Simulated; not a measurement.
Checking a run of the unnamed code on LaNbO₄ (I4_1/a, 12 atoms in the cell). The aim is a self-consistent single point with DFT, PBEsol, plane waves, default PAW files made with PBE.

Cell that was meant: a = 7.0157 Å, b = 7.0157 Å, c = 7.0157 Å, α = 134.43°, β = 134.43°, γ = 66.42°.

Part of the input:

Unnamed-code input:
```yaml
    - { symbol: O, position: [0.15910000, 0.75510000, 0.08420000] }
    - { symbol: La, position: [0.50000000, 0.50000000, 0.00000000] }
    - { symbol: La, position: [0.25000000, 0.75000000, 0.50000000] }
basis:
  ecutwfc: 170.0 eV
kpoints:
  mp_grid: { grid: [6, 6, 6], shift: [0.5, 0.5, 0.5] }
hamiltonian:
```

Output (repeated stretches shortened):

```
   [... lines left out ...]
PAW frozen core: La, regenerated for the run's functional, and the local potential with it
Initial density: superposition of atomic densities (neutral atoms: chi_scale 0, normalization atom), corrected by the library's trained network
Initial wavefunctions: pseudopotential atomic-orbital guess
Eigensolver: davidson
Functional: x = pbesol(κ = 0.804, μ = 0.12345679012345678), c = pbesol(β = 0.046)
SCF iter   1: F=—  HF=-25716.536046 eV  |F-HF|=—  |Δ(HF+E_count)|=         —  Δρ=2.38e-1  dr2=5.26e1  ethr=1.77e-3  ⟨swp⟩=6.1  Hψ=8474  notcnv=0
all-band conjugate gradients solve this SCF's bands
preconditioner: auto → Resta (q_TF=auto, 2.472 Å⁻¹)
SCF iter   2: F=—  HF=-25699.826024 eV  |F-HF|=—  |Δ(HF+E_count)|=    1.67e1  Δρ=7.29e-2  dr2=4.66e0  ethr=1.77e-3  ⟨swp⟩=3.8  Hψ=5445  notcnv=0  defer=193
   [... lines left out ...]
SCF iter   7: F=—  HF=-25698.375549 eV  |F-HF|=—  |Δ(HF+E_count)|=   7.22e-4  Δρ=2.58e-5  dr2=1.49e-6  ethr=4.87e-8  ⟨swp⟩=2.0  Hψ=2928  notcnv=0  defer=203
SCF iter   8: F=—  HF=-25698.375551 eV  |F-HF|=—  |Δ(HF+E_count)|=   1.15e-6  Δρ=6.42e-6  dr2=1.14e-7  ethr=1.04e-10  ⟨swp⟩=13.9  Hψ=10111  notcnv=0
SCF iter   9: F=-25698.375551 eV  HF=-25698.375551 eV  |F-HF|=1.11e-9  |Δ(HF+E_count)|=   5.20e-8  Δρ=9.44e-7  dr2=2.41e-9  ethr=1.04e-10  ⟨swp⟩=3.2  Hψ=5400  notcnv=0
SCF 1 converged in 9 iterations: F = -25698.375551 eV  dr2 = 2.41e-9
Free energy (F): -25698.375551 eV
Internal energy: -25698.375551 eV  (E = F + TS)
E sigma→0 (E₀):  -25698.375551 eV
Fermi energy:    10.787336 eV
--- Forces (eV/Å), atoms counted from 1 ---
  atom   1  Nb    -0.00000000     0.00000000     0.00000000
  atom   2  Nb    -0.00000000     0.00000000     0.00000000
  atom   3  O      3.27298102     1.44758690     1.74632501
  atom   4  O     -1.44758690     3.27298102     1.74632501
  atom   5  O     -3.27298102    -1.44758690     1.74632501
  atom   6  O      1.44758690    -3.27298102     1.74632501
  atom   7  O     -3.27298102    -1.44758690    -1.74632501
  atom   8  O      1.44758690    -3.27298102    -1.74632501
   [... lines left out ...]
  atom  12  La    -0.00000000     0.00000000     0.00000000
--- Stress (GPa, compression-positive) ---
       13.091969      -0.000000       0.000000
        0.000000      13.091969       0.000000
        0.000000       0.000000      12.356942
  P = ⅓ Tr σ = 12.8470 GPa (128.470 kbar)
  The stress holds the Pulay correction. Without it, at fixed plane waves, as pw.x and ABINIT print it: P = -283.8452 GPa
```

Problem. Can these results be used? Check the input.

Solution. The run is not sound. The fault is a basis or grid far too coarse for these potentials. The error of an incomplete plane-wave basis or grid does not cancel at such settings. To fix it, restore the cutoff that the potentials need and check convergence. The run converged in 9 iterations without an error; against the sound input the free energy goes up by 9.97 eV/atom, the pressure goes from -5.13 to 12.85 GPa, the largest force goes from 0.050 to 3.982 eV/Å and the gap on the mesh goes from 4.132 to 3.900 eV. At a fixed set of plane waves, without the program's Pulay estimate, the pressure is -283.85 GPa against -5.71 GPa.

An input that runs soundly differs in these lines (not the only fix; some lines may just follow from the change or write a value another way):
```diff
-basis:
-  ecutwfc: 170.0 eV
```

With that input, the run converged in 7 iterations: free energy E − TS (on the zero of these files) -25818.0228 eV; top of the valence band (on the code's own zero) 8.15 eV; gap on the k-point mesh 4.13 eV; pressure -5.13 GPa; largest force (vector length) 0.050 eV/Å (DFT, PBEsol, plane waves, default PAW files made with PBE).

On the sound input: the starting cell comes from a database of published, mostly measured structures (it also holds non-ambient and calculated ones), without a prior relaxation at this level. Its lattice was rescaled by a random factor within 2.5 % of one. With a pressure of about -5 GPa the cell is away from its equilibrium volume at this level. The unnamed code's pressure includes its estimate of the finite-basis (Pulay) stress. Without the estimate this run gives -5.71 GPa. The shifted mesh does not hold Γ, so a gap read on it misses any band edge there.
